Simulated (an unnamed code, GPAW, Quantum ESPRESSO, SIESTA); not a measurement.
**CsCdCl₃ (Pm-3m, 5 atoms in the cell) computed with different codes at matched settings**

Self-consistent single point.

```
CsCdCl3
1.0
    5.32020     0.00000     0.00000
    0.00000     5.32020     0.00000
    0.00000     0.00000     5.32020
Cs Cd Cl
1 1 3
Direct
  0.00000   0.00000   0.00000
  0.50000   0.50000   0.50000
  0.00000   0.50000   0.50000
  0.50000   0.00000   0.50000
  0.50000   0.50000   0.00000
```

Shared settings, as the unnamed code writes them: kpoints.mp_grid.grid = 7 7 7; scf.occupations.method = fixed. Potentials and cutoffs stand in the table.

```csv
code,model,pressure (GPa),gap on the mesh (eV),cutoff
unnamed code,"LDA (PW92), PAW files made with PBE",-3.78,1.473,30.9 Ry
GPAW,"LDA (Perdew-Wang 92), GPAW PAW datasets LDA (gpaw-data 1.0.1)",-3.88,1.457,600 eV
SIESTA,"LDA PW92, numerical atomic orbitals TZP, PseudoDojo LDA standard norm-conserving potentials (rewritten from UPF to PSML)",-5.36,1.466,grid 400 Ry
Quantum ESPRESSO,"LDA (PZ), GBRV 1.5 ultrasoft (LDA) pseudopotentials",-3.76,1.434,40 Ry
```

Gaps are read on the mesh. Another mesh or the band path gives a smaller gap, so these values are not converged in the mesh.

The spread over the programs that give each value: pressure within 1.60 GPa; gap on the mesh within 0.039 eV.

SIESTA uses small atom-centred bases, whose incompleteness enters pressures, forces and empty levels differently from a plane-wave cutoff. The unnamed code's pressure is given at a fixed set of plane waves, as the other plane-wave codes print theirs. The same LDA comes in different parametrisations, which differ slightly. In the pressure, SIESTA (by 1.58) lies more than 1 GPa from the median of the plane-wave programs.

On the base mesh (5 5 5) the same programs gave: the unnamed code pressure -3.78 GPa, gap on the mesh 1.508 eV; Quantum ESPRESSO pressure -3.76 GPa, gap on the mesh 1.477 eV; GPAW pressure -3.88 GPa, gap on the mesh 1.497 eV; SIESTA pressure -5.35 GPa, gap on the mesh 1.483 eV.

The starting cell comes from a database of computed structures (which also holds hypothetical and non-ambient phases and stackings), without a prior relaxation at this level. Its lattice was rescaled by a random factor within 2.5 % of one.

Left out of this page: CP2K (on another mesh).

Keys are those of the unnamed code.
